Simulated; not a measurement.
Unnamed-code run on Ca (P6_3/mmc, 2 atoms in the cell): self-consistent single point.

Level of theory: r2SCAN, default PAW files made with PBE (plane waves; the unnamed code).

```
Ca
1.0
    3.98000     0.00000     0.00000
   -1.99000     3.44678     0.00000
    0.00000     0.00000     6.52000
Ca
2
Cartesian
  0.00000   2.29786   1.63000
  1.99000   1.14893   4.89000
```

Reference input (self-consistent single point, DFT, r2SCAN, plane waves, default PAW files made with PBE): basis.ecutwfc = 500 eV; kpoints.mp_grid.grid = 13 13 7; hamiltonian.xc = r2scan; hamiltonian.pseudopotentials = {kind: paw} (the program's default PAW files); scf.occupations.method = methfessel_paxton; scf.occupations.width = 0.05 eV. This run's input differs from it in these lines:

```diff
@@ -20,3 +20,3 @@
     method: methfessel_paxton
-    width: 0.05
+    width: 0.5
 output:
```

The program printed (abridged):

```
SCF iter   1: F=—  HF=-3643.297617 eV  |F-HF|=—  |Δ(HF+E_count)|=         —  Δρ=4.60e-3  dr2=2.34e-2  dr2_τ=2.02e-3  ethr=1.77e-3  ⟨swp⟩=6.9  Hψ=7806  notcnv=0
all-band conjugate gradients solve this SCF's bands
preconditioner: auto → Kerker (q_TF=auto, 2.126 Å⁻¹)
SCF iter   2: F=—  HF=-3643.326785 eV  |F-HF|=—  |Δ(HF+E_count)|=   2.92e-2  S|Δr|=    0.00e0  Δρ=2.47e-3  dr2=8.62e-3  dr2_τ=1.24e-4  ethr=1.17e-4  ⟨swp⟩=2.8  Hψ=2657  notcnv=0
   [... lines left out ...]
SCF iter   4: F=—  HF=-3643.325235 eV  |F-HF|=—  |Δ(HF+E_count)|=   1.05e-4  S|Δr|=    0.00e0  Δρ=1.31e-4  dr2=9.59e-6  dr2_τ=1.84e-6  ethr=4.61e-6  ⟨swp⟩=2.7  Hψ=2326  notcnv=0
SCF iter   5: F=—  HF=-3643.325243 eV  |F-HF|=—  |Δ(HF+E_count)|=   8.02e-6  S|Δr|=    0.00e0  Δρ=1.95e-5  dr2=2.86e-7  dr2_τ=5.37e-8  ethr=4.79e-8  ⟨swp⟩=2.0  Hψ=2209  notcnv=0
SCF iter   6: F=-3643.325243 eV  HF=-3643.325243 eV  |F-HF|=2.48e-9  |Δ(HF+E_count)|=   5.79e-7  S|Δr|=    0.00e0  Δρ=4.78e-6  dr2=3.04e-8  dr2_τ=9.22e-10  ethr=5.00e-10  ⟨swp⟩=6.6  Hψ=6778  notcnv=0
SCF 1 converged in 6 iterations: F = -3643.325243 eV  dr2 = 3.04e-8
Stability not checked (fill_not_monotonic)
Free energy (F): -3643.325243 eV
Internal energy: -3643.326331 eV  (E = F + TS)
E sigma→0 (E₀):  -3643.325515 eV
Entropy (-TS):   0.001088 eV (0.544 meV/atom)
Fermi energy:    4.618449 eV
--- Forces (eV/Å), atoms counted from 1 ---
  atom   1  Ca     0.00000000     0.00000000    -0.00000000
  atom   2  Ca     0.00000000    -0.00000000     0.00000000
--- Stress (GPa, compression-positive) ---
       -0.471837      -0.000000       0.000000
       -0.000000      -0.471837       0.000000
        0.000000       0.000000      -0.475832
  P = ⅓ Tr σ = -0.4732 GPa (-4.732 kbar)
  The stress holds the Pulay correction. Without it, at fixed plane waves, as pw.x and ABINIT print it: P = -0.4857 GPa
```

The run converged in 6 iterations. Against the reference run the free energy goes up by 1.5 meV/atom and the pressure hardly changes (-0.52 to -0.47 GPa).

The starting cell comes from a database of published, mostly measured structures (it also holds non-ambient and calculated ones), without a prior relaxation at this level. The unnamed code's pressure includes its estimate of the finite-basis (Pulay) stress.

Keys are those of the unnamed code.
